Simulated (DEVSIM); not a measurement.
System: Co/ZrO2/p-In0.53Ga0.47As capacitor, at 250 K.

| layer (left to right) | material | thickness (nm) | Na (cm⁻³) |
|---|---|---|---|
| 1 | ZrO2 | 7.20 | - |
| 2 | In0.53Ga0.47As | 540 | 1.1e18 |

Metal gate on the left, work function 5 eV. Fixed charge at the semiconductor interface 2.5e10 cm⁻² (in units of +e); interface traps 4.7e11 cm⁻² eV⁻¹, uniform in energy, neutral level at 0.5 of the gap above the valence band.

Constants are typed, rounded textbook-type inputs, not results; the design itself was drawn at random and stands for no fabricated device. Values at 300 K; Nc and Nv go as T^1.5, mobilities as T to minus their exponent, the gap by Varshni's rule with the affinity fixed.

```csv
parameter,ZrO2,In0.53Ga0.47As
gap (eV),5.7,0.74
affinity (eV),2.6,4.51
permittivity,25,13.9
Nc (cm⁻³),-,2.1e17
Nv (cm⁻³),-,7.7e18
Varshni α (eV/K),-,0.00035
Varshni β (K),-,190
```

Simulated with DEVSIM: 1D Poisson equation in equilibrium, Boltzmann statistics, complete ionisation; no quantum confinement or tunnelling. Metal contacts follow the ideal Schottky-Mott rule: no Fermi-level pinning, no interface dipoles.

The interface trap density was swept, all else fixed.

| interface trap density (cm^-2 eV^-1) | flat-band voltage (V) | minimum of the low-frequency capacitance (μF/cm²) |
|---|---|---|
| 0 | -0.23 | 0.367 |
| 1e10 | -0.23 | 0.368 |
| 1e11 | -0.23 | 0.379 |
| 3e11 | -0.24 | 0.404 |
| 4.7e11 | -0.24 | 0.425 |
| 1e12 | -0.25 | 0.486 |
| 2e12 | -0.27 | 0.593 |

From the first row to the last the flat-band voltage goes from -0.23 to -0.27. From the first row to the last the minimum of the low-frequency capacitance goes from 0.367 to 0.593.
